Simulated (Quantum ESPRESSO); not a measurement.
The steps of a band-structure calculation for a (001) slab of AgI (cut from a parent of space group no. 186; 4 atoms in the cell) with Quantum ESPRESSO.

Method of the run: PBE, PSlibrary ultrasoft (PBE) pseudopotentials (plane waves; Quantum ESPRESSO 7.5).

Step 1 (scf):

```fortran
&CONTROL
 calculation = 'scf',
 prefix = 'AgI',
 outdir = './tmp',
 pseudo_dir = './',
 tprnfor = .true.,
 tefield = .true.,
 dipfield = .true.,
/
&SYSTEM
 ibrav = 0,
 nat = 4,
 ntyp = 2,
 ecutwfc = 50,
 ecutrho = 300,
 occupations = 'smearing',
 smearing = 'marzari-vanderbilt',
 degauss = 0.0036749,
 edir = 3,
 emaxpos = 0.971,
 eopreg = 0.05,
 eamp = 0.0,
/
&ELECTRONS
 conv_thr = 1.0d-10,
 mixing_beta = 0.4,
 mixing_mode = 'local-TF',
/
ATOMIC_SPECIES
Ag   107.8682  Ag.pbe-n-rrkjus_psl.1.0.0.UPF
I    126.9045  I.pbe-n-rrkjus_psl.1.0.0.UPF
ATOMIC_POSITIONS {crystal}
Ag    0.31909600    0.67107200    0.61470600
Ag    0.67788400    0.33177000    0.42763900
I     0.35922100    0.68760500    0.38669200
I     0.64379900    0.30955300    0.57095700
K_POINTS {automatic}
1 1 1  0 0 0
CELL_PARAMETERS {angstrom}
   4.65856000     0.00000000     0.00000000
  -2.32928000     4.03443100     0.00000000
   0.00000000     0.00000000    20.69820000
```

Step 2 (bands):

```fortran
&CONTROL
 calculation = 'bands',
 prefix = 'AgI',
 outdir = './tmp',
 pseudo_dir = './',
 verbosity = 'high',
 tefield = .true.,
 dipfield = .true.,
/
&SYSTEM
 ibrav = 0,
 nat = 4,
 ntyp = 2,
 ecutwfc = 50,
 ecutrho = 300,
 occupations = 'smearing',
 smearing = 'marzari-vanderbilt',
 degauss = 0.0036749,
 nbnd = 26,
 edir = 3,
 emaxpos = 0.971,
 eopreg = 0.05,
 eamp = 0.0,
/
&ELECTRONS
 conv_thr = 1.0d-10,
 startingwfc = 'random',
 diago_thr_init = 1.0d-6,
 diagonalization = 'cg',
/
ATOMIC_SPECIES
Ag   107.8682  Ag.pbe-n-rrkjus_psl.1.0.0.UPF
I    126.9045  I.pbe-n-rrkjus_psl.1.0.0.UPF
ATOMIC_POSITIONS {crystal}
Ag    0.31909600    0.67107200    0.61470600
Ag    0.67788400    0.33177000    0.42763900
I     0.35922100    0.68760500    0.38669200
I     0.64379900    0.30955300    0.57095700
K_POINTS {crystal_b}
4
  0.00000000   0.00000000   0.00000000   8  ! G
  0.50000000   0.00000000   0.00000000   4  ! M
  0.33333333   0.33333333   0.00000000   9  ! K
  0.00000000   0.00000000   0.00000000   1  ! G
CELL_PARAMETERS {angstrom}
   4.65856000     0.00000000     0.00000000
  -2.32928000     4.03443100     0.00000000
   0.00000000     0.00000000    20.69820000
```

Step 3 (bands.x):

```fortran
&BANDS
 prefix = 'AgI',
 outdir = './tmp',
 filband = 'bands.dat',
 lsym = .false.,
/
```

Output of bands (abridged):

```
     Presently no symmetry can be used with electric field

     file Ag.pbe-n-rrkjus_psl.1.0.0.UPF: wavefunction(s)  5S renormalized
     file I.pbe-n-rrkjus_psl.1.0.0.UPF: wavefunction(s)  5S renormalized

     Atomic positions and unit cell read from directory:
     ./tmp/AgI.save/
     G-vector sticks info
     --------------------
     sticks:   dense  smooth     PW     G-vecs:    dense   smooth      PW
   [... lines left out ...]
     unit-cell volume          =    2625.2047 (a.u.)^3
   [... lines left out ...]
     ./tmp/AgI.save/charge-density

     negative rho (up, down):  4.858E-05 0.000E+00

     Adding external electric field

     Computed dipole along edir(3) :
        Elec. dipole          0.0577 Ry au,          0.1466 Debye
        Ion. dipole           0.0587 Ry au,          0.1491 Debye
        Dipole                0.2101 Ry au,          0.5341 Debye
        Dipole field          0.0010 Ry au,

        Potential amp.       -0.0747 Ry
        Total length         37.1582 bohr

     Band Structure Calculation
     CG style diagonalization

     ethr =  1.00E-06,  avg # of iterations = 67.4

     End of band structure calculation

          k = 0.0000 0.0000 0.0000 ( 15605 PWs)   bands (ev):

   -14.1945 -13.2908  -6.2050  -6.0579  -5.8930  -5.5885  -5.4909  -5.2110
    -5.1617  -5.0326  -4.7240  -4.6902  -4.3230  -2.6264  -2.2890  -2.2275
    -1.4674  -1.4119  -0.4948   0.7557   1.8067   3.2340   3.7143   3.9285
     4.1394   4.4752

          k = 0.0625 0.0361 0.0000 ( 15595 PWs)   bands (ev):

   -14.1874 -13.2836  -6.2024  -6.0540  -5.8858  -5.5827  -5.4886  -5.2109
    -5.1630  -5.0307  -4.7248  -4.6936  -4.3078  -2.6733  -2.3521  -2.2895
    -1.5999  -1.4881  -0.3659   0.9072   1.8665   3.2579   3.7478   3.8182
     4.1465   4.3770

   [... 20 blocks of this kind left out ...]
```

Output of bands.x (abridged):

```
     Reading xml data from directory:

     ./tmp/AgI.save/
     file Ag.pbe-n-rrkjus_psl.1.0.0.UPF: wavefunction(s)  5S renormalized
     file I.pbe-n-rrkjus_psl.1.0.0.UPF: wavefunction(s)  5S renormalized

     G-vector sticks info
     --------------------
     sticks:   dense  smooth     PW     G-vecs:    dense   smooth      PW
     Sum        1615    1069    301               230261   125469   19077

     negative rho (up, down):  4.858E-05 0.000E+00

     Adding external electric field

     Computed dipole along edir(3) :
        Dipole                0.2101 Ry au,          0.5341 Debye
        Dipole field          0.0010 Ry au,

        Potential amp.       -0.0747 Ry
        Total length         37.1582 bohr

     Reading collected, re-writing distributed wavefunctions
     high-symmetry point:  0.0000 0.0000 0.0000   x coordinate   0.0000
     high-symmetry point:  0.5000 0.2887 0.0000   x coordinate   0.5774
     high-symmetry point:  0.3333 0.5774 0.0000   x coordinate   0.9107
     high-symmetry point:  0.0000 0.0000 0.0000   x coordinate   1.5774

     Plottable bands (eV) written to file bands.dat.gnu
     Bands written to file bands.dat

   JOB DONE.
```

The starting cell comes from a database of computed structures (which also holds hypothetical and non-ambient phases and stackings), without a prior relaxation at this level. The slab is cut from that crystal, and its faces are unrelaxed. Its atoms were displaced at random. The density comes from the Γ point alone, too coarse a mesh for so small an in-plane cell, so the band energies aren't converged with the k-mesh. The bands step also warned of one unconverged eigenvalue. Spin-orbit coupling is off. Spin polarisation is off, though cut faces can carry moments.
